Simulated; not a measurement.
Start from GeSe in the GeS type structure (space group Pnma, No. 62).

```
GeSe
1.0
   10.51975     0.00000     0.00000
    0.00000     3.82370     0.00000
    0.00000     0.00000     4.14287
Ge Se
4 4
Direct
  0.61626   0.75000   0.59745
  0.88374   0.25000   0.09745
  0.38374   0.25000   0.40255
  0.11626   0.75000   0.90255
  0.35696   0.75000   0.99218
  0.14304   0.25000   0.49218
  0.64304   0.25000   0.00782
  0.85696   0.75000   0.50782
```

The values are results of DFT with PBEsol-D3(BJ), PAW potentials and a 420 eV plane-wave cutoff, no spin-orbit coupling, not measurements.

One change was made to it. Results:

```csv
quantity,base,after
space group,Pnma (No. 62),Fm-3m (No. 225)
band gap,0.11 eV,zero
volume per atom,20.83 Å³,21.46 Å³
```

Problem. What was done to the base?
A) Ge → Ga
B) Ge → Cd
C) Ge → Zn

Solution. B, Ge → Cd. All three swaps end in Fm-3m with zero gap, so the volume per atom decides: Ge → Ga gives 19.28 Å³; Ge → Zn gives 17.62 Å³.

Swap products start from the parent's structure and symmetry; they can be hypothetical, and stability was not tested. The CdSe here has the rocksalt structure, its high-pressure form; at ambient pressure CdSe is a tetrahedrally bonded semiconductor. No spin polarisation was allowed, although GaSe, the Ga swap, has an odd number of electrons per formula unit. Gaps this small are within the error of the level of theory; whether a gap is open can change with it.
